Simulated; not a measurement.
composition Si7Ge, cell Si56Ge8, first heated far above this temperature, then brought to it, well above the liquidus [in the run: it was liquid; mean temperature 2222 K (target 2310 K); density 2.70 g/cm³; one k-point, which a denser mesh shifts by 0.0 GPa in pressure and 0.08 eV/Å in forces]. The atoms began on random sites. Bonds are counted up to Ge-Ge 3.46 Å, Ge-Si 3.62 Å, Si-Si 3.34 Å.

**Question.** What distribution of Si-Ge-Si angles does the program with PBE give?

**Answer.** mean 96°, standard deviation 35°.
```
angle (°) | p (1/°)
      1.5 |  0.0000
      4.5 |  0.0000
      7.5 |  0.0000
     10.5 |  0.0000
     13.5 |  0.0000
     16.5 |  0.0000
     19.5 |  0.0000
     22.5 |  0.0000
     25.5 |  0.0000
     28.5 |  0.0000
     31.5 |  0.0000
     34.5 | # 0.0002
     37.5 | ##### 0.0018
     40.5 | ################ 0.0058
     43.5 | ########################## 0.0093
     46.5 | ############################## 0.0109
     49.5 | ############################## 0.0109
     52.5 | ########################## 0.0094
     55.5 | ######################### 0.0092
     58.5 | ######################## 0.0089
     61.5 | ###################### 0.0079
     64.5 | ####################### 0.0084
     67.5 | ###################### 0.0080
     70.5 | ###################### 0.0082
     73.5 | ######################## 0.0087
     76.5 | ######################### 0.0091
     79.5 | ########################## 0.0094
     82.5 | ########################### 0.0097
     85.5 | ########################### 0.0098
     88.5 | ########################### 0.0097
     91.5 | ########################### 0.0098
     94.5 | ######################### 0.0090
     97.5 | ############################ 0.0100
    100.5 | ######################### 0.0091
    103.5 | ######################### 0.0091
    106.5 | ######################### 0.0089
    109.5 | ########################## 0.0093
    112.5 | ####################### 0.0084
    115.5 | ###################### 0.0080
    118.5 | ###################### 0.0080
    121.5 | ###################### 0.0078
    124.5 | ##################### 0.0075
    127.5 | ################### 0.0070
    130.5 | ################### 0.0069
    133.5 | ################## 0.0066
    136.5 | ################## 0.0065
    139.5 | ################ 0.0058
    142.5 | ################ 0.0058
    145.5 | ############## 0.0051
    148.5 | ############# 0.0049
    151.5 | ############# 0.0046
    154.5 | ########### 0.0041
    157.5 | ########## 0.0037
    160.5 | ######## 0.0030
    163.5 | ######## 0.0030
    166.5 | ###### 0.0021
    169.5 | ##### 0.0017
    172.5 | ### 0.0012
    175.5 | ## 0.0007
    178.5 |  0.0002
```
